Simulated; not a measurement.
Start of a relaxation of fcc Ag (1 1 1) on corundum (0 0 1) (film strained to the substrate, started from cuts of the bulks and a machine-learned relaxation; slabs Al12O18 and Ag12, which can lie off the formulas), prepared with a machine-learned potential:

```yaml
crystal:
  lattice:
    - [4.80875, 0.00000, 0.00014]
    - [-2.40438, 4.16450, 0.00043]
    - [2.20473, 0.35020, 25.83481]
  atoms:
    - { symbol: Al, position: [0.93172, 0.98830, 0.13639] }
    - { symbol: Al, position: [0.62759, 0.32632, 0.07795] }
    - { symbol: Al, position: [0.27035, 0.65578, 0.12573] }
    - { symbol: Al, position: [0.56224, 0.31578, 0.20850] }
    - { symbol: O, position: [0.63125, 0.97888, 0.09143] }
    - { symbol: O, position: [0.26414, 0.31491, 0.09146] }
    - { symbol: O, position: [0.55646, 0.65175, 0.17478] }
    - { symbol: O, position: [0.24604, 0.96274, 0.17477] }
    - { symbol: O, position: [0.93495, 0.34124, 0.17478] }
    - { symbol: O, position: [0.96721, 0.68207, 0.09146] }
    - { symbol: Al, position: [0.51038, 0.30724, 0.31211] }
    - { symbol: Al, position: [0.21949, 0.64763, 0.22733] }
    - { symbol: Al, position: [0.85367, 0.97554, 0.29219] }
    - { symbol: Al, position: [0.14458, 0.63512, 0.37698] }
    - { symbol: O, position: [0.23132, 0.31246, 0.25984] }
    - { symbol: O, position: [0.84265, 0.61680, 0.25984] }
    - { symbol: O, position: [0.13273, 0.97026, 0.34444] }
    - { symbol: O, position: [0.82847, 0.27733, 0.34444] }
    - { symbol: O, position: [0.52140, 0.66599, 0.34443] }
    - { symbol: O, position: [0.53564, 0.00548, 0.25984] }
    - { symbol: Al, position: [0.09387, 0.62659, 0.47860] }
    - { symbol: Al, position: [0.80186, 0.96690, 0.39582] }
    - { symbol: Al, position: [0.43252, 0.29422, 0.46797] }
    - { symbol: Al, position: [0.73674, 0.95597, 0.52619] }
    - { symbol: O, position: [0.80769, 0.63089, 0.42951] }
    - { symbol: O, position: [0.42919, 0.94142, 0.42951] }
    - { symbol: O, position: [0.73310, 0.30350, 0.51288] }
    - { symbol: O, position: [0.39696, 0.60037, 0.51286] }
    - { symbol: O, position: [0.10007, 0.96731, 0.51288] }
    - { symbol: O, position: [0.11818, 0.31987, 0.42951] }
    - { symbol: Ag, position: [0.17182, 0.77831, 0.65610] }
    - { symbol: Ag, position: [0.50522, 0.44489, 0.65652] }
    - { symbol: Ag, position: [0.83814, 0.11165, 0.65733] }
    - { symbol: Ag, position: [0.12399, 0.43761, 0.75374] }
    - { symbol: Ag, position: [0.45660, 0.10377, 0.75376] }
    - { symbol: Ag, position: [0.79045, 0.77022, 0.75376] }
    - { symbol: Ag, position: [0.07471, 0.09628, 0.85227] }
    - { symbol: Ag, position: [0.40773, 0.76270, 0.85225] }
    - { symbol: Ag, position: [0.74112, 0.42968, 0.85228] }
    - { symbol: Ag, position: [0.02601, 0.75608, 0.94942] }
    - { symbol: Ag, position: [0.35890, 0.42272, 0.94964] }
    - { symbol: Ag, position: [0.69260, 0.08906, 0.94907] }
```

Calculation: PBE (plane waves to 420 eV, PAW). No spin–orbit coupling; the runs are not spin-polarised. Its k-point mesh 6×6×1, Fermi–Dirac width 0.05 eV.

Held fixed: cell quantities a, b, gamma; free forces relaxed under 0.04 eV/Å.

What does it relax into, and how much energy is released?

The energy falls by 0.693 eV, and the end has space group P1.

```yaml
crystal:
  lattice:
    - [4.80698, 0.00135, -0.13060]
    - [-2.40234, 4.16296, 0.15052]
    - [1.50163, 0.87650, 24.04176]
  atoms:
    - { symbol: Al, position: [0.93379, 0.02171, 0.12427] }
    - { symbol: Al, position: [0.62259, 0.37639, 0.05967] }
    - { symbol: Al, position: [0.27093, 0.69214, 0.11308] }
    - { symbol: Al, position: [0.57416, 0.32964, 0.20159] }
    - { symbol: O, position: [0.62591, 0.02470, 0.07562] }
    - { symbol: O, position: [0.26169, 0.36221, 0.07555] }
    - { symbol: O, position: [0.56379, 0.67656, 0.16571] }
    - { symbol: O, position: [0.25126, 0.98384, 0.16570] }
    - { symbol: O, position: [0.94405, 0.36387, 0.16570] }
    - { symbol: O, position: [0.96335, 0.72643, 0.07566] }
    - { symbol: Al, position: [0.53623, 0.29289, 0.31308] }
    - { symbol: Al, position: [0.23396, 0.65622, 0.22203] }
    - { symbol: Al, position: [0.87684, 0.96668, 0.29171] }
    - { symbol: Al, position: [0.17913, 0.60337, 0.38277] }
    - { symbol: O, position: [0.24985, 0.31233, 0.25702] }
    - { symbol: O, position: [0.86177, 0.61687, 0.25701] }
    - { symbol: O, position: [0.16321, 0.94724, 0.34778] }
    - { symbol: O, position: [0.85872, 0.25463, 0.34776] }
    - { symbol: O, position: [0.55130, 0.64269, 0.34777] }
    - { symbol: O, position: [0.55433, 0.00494, 0.25704] }
    - { symbol: Al, position: [0.14199, 0.56735, 0.49171] }
    - { symbol: Al, position: [0.83888, 0.92993, 0.40321] }
    - { symbol: Al, position: [0.47920, 0.23783, 0.48053] }
    - { symbol: Al, position: [0.79034, 0.88313, 0.54517] }
    - { symbol: O, position: [0.84912, 0.58294, 0.43909] }
    - { symbol: O, position: [0.46889, 0.89559, 0.43908] }
    - { symbol: O, position: [0.78695, 0.23473, 0.52916] }
    - { symbol: O, position: [0.44950, 0.53310, 0.52917] }
    - { symbol: O, position: [0.15117, 0.89734, 0.52920] }
    - { symbol: O, position: [0.16177, 0.27573, 0.43909] }
    - { symbol: Ag, position: [0.08995, 0.85016, 0.64686] }
    - { symbol: Ag, position: [0.42481, 0.51713, 0.64698] }
    - { symbol: Ag, position: [0.75716, 0.18283, 0.64676] }
    - { symbol: Ag, position: [0.05471, 0.48013, 0.75080] }
    - { symbol: Ag, position: [0.38832, 0.14692, 0.75086] }
    - { symbol: Ag, position: [0.72148, 0.81351, 0.75069] }
    - { symbol: Ag, position: [0.02027, 0.11105, 0.85395] }
    - { symbol: Ag, position: [0.35387, 0.77767, 0.85406] }
    - { symbol: Ag, position: [0.68688, 0.44433, 0.85410] }
    - { symbol: Ag, position: [0.98510, 0.74101, 0.95762] }
    - { symbol: Ag, position: [0.31968, 0.40801, 0.95807] }
    - { symbol: Ag, position: [0.65280, 0.07583, 0.95787] }
```
